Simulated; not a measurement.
Worked example: self-consistent single point of Sr₂MoO₄ (I4/mmm, 7 atoms in the cell) in the unnamed code.

Method: PBEsol+U, PAW files made with PBE (plane waves; the unnamed code).

```yaml
crystal:
  lattice:
    - [-1.94678, 1.94678, 6.48370]
    - [1.94678, -1.94678, 6.48370]
    - [1.94678, 1.94678, -6.48370]
  atoms:
    - { symbol: Sr, position: [0.35106, 0.35106, 0.00000] }
    - { symbol: Sr, position: [0.64894, 0.64894, 0.00000] }
    - { symbol: Mo, position: [0.00000, 0.00000, 0.00000] }
    - { symbol: O, position: [0.50000, 0.00000, 0.50000] }
    - { symbol: O, position: [0.00000, 0.50000, 0.50000] }
    - { symbol: O, position: [0.83682, 0.83682, 0.00000] }
    - { symbol: O, position: [0.16318, 0.16318, 0.00000] }
```

Reference input (self-consistent single point, DFT, PBEsol, plane waves, PAW files made with PBE): kpoints.mp_grid.grid = 7 7 7; hamiltonian.xc = pbesol; hamiltonian.pseudopotentials = {kind: paw} (the program's default PAW files); scf.occupations.method = gaussian; scf.occupations.width = 0.05 eV. This run's input differs from it in these lines:

Unnamed-code input:
```diff
@@ -19,2 +19,6 @@
   pseudopotentials: { paw: { folder: ./paw }, kind: paw }
+  hubbard:
+    sites:
+      - { species: Mo, l: d, u_eff: 7.0 }
+    projectors: ortho-atomic
 scf:
```

Output, abridged:

```
SCF iter   1: F=—  HF=-14130.173681 eV  |F-HF|=—  |Δ(HF+E_count)|=         —  Δρ=1.12e-1  dr2=4.00e1  ethr=3.10e-3  ⟨swp⟩=13.2  Hψ=8738  notcnv=0
all-band conjugate gradients solve this SCF's bands
preconditioner: auto → Kerker (q_TF=auto, 2.499 Å⁻¹)
SCF iter   2: F=—  HF=-14125.314364 eV  |F-HF|=—  |Δ(HF+E_count)|=    4.86e0  Δρ=4.05e-2  dr2=4.64e0  ethr=3.10e-3  ⟨swp⟩=3.8  Hψ=3394  notcnv=0  defer=63
   [... lines left out ...]
SCF iter  15: F=—  HF=-14125.047782 eV  |F-HF|=—  |Δ(HF+E_count)|=   8.52e-7  Δρ=9.52e-6  dr2=5.05e-8  ethr=1.72e-10  ⟨swp⟩=14.9  Hψ=9403  notcnv=0
SCF iter  16: F=-14125.047782 eV  HF=-14125.047782 eV  |F-HF|=8.64e-10  |Δ(HF+E_count)|=   1.17e-7  Δρ=1.02e-6  dr2=7.44e-10  ethr=8.71e-11  ⟨swp⟩=4.6  Hψ=4494  notcnv=0
the last iteration of the SCF fills more bands at one k-point than at another …
SCF 1 converged in 16 iterations: F = -14125.047782 eV  dr2 = 7.44e-10
Free energy (F): -14125.047782 eV
Internal energy: -14125.043992 eV  (E = F + TS)
E sigma→0 (E₀):  -14125.045887 eV
Entropy (-TS):   -0.003790 eV (-0.541 meV/atom)
Fermi energy:    11.591032 eV
--- Forces (eV/Å), atoms counted from 1 ---
  atom   1  Sr     0.00000000     0.00000000    -0.37369611
  atom   2  Sr    -0.00000000    -0.00000000     0.37369611
  atom   3  Mo     0.00000000     0.00000000     0.00000000
  atom   4  O      0.00000000     0.00000000     0.00000000
  atom   5  O      0.00000000    -0.00000000    -0.00000000
  atom   6  O     -0.00000000     0.00000000    -0.36008112
  atom   7  O      0.00000000     0.00000000     0.36008112
--- Stress (GPa, compression-positive) ---
       -0.769308      -0.000000       0.000000
       -0.000000      -0.769308      -0.000000
        0.000000      -0.000000       0.715952
  P = ⅓ Tr σ = -0.2742 GPa (-2.742 kbar)
  The stress holds the Pulay correction. Without it, at fixed plane waves, as pw.x and ABINIT print it: P = -0.5674 GPa
Occupation matrices written to occupation_matrices
```

The run converged in 16 iterations. Against the reference run the pressure goes from -2.96 to -0.27 GPa and the largest force goes from 0.079 to 0.374 eV/Å.

The starting cell comes from a database of computed structures (which also holds hypothetical and non-ambient phases and stackings), without a prior relaxation at this level. Spin polarisation is off. The U value is a test value, and with U on an open shell several self-consistent states can exist. The unnamed code's pressure includes its estimate of the finite-basis (Pulay) stress.
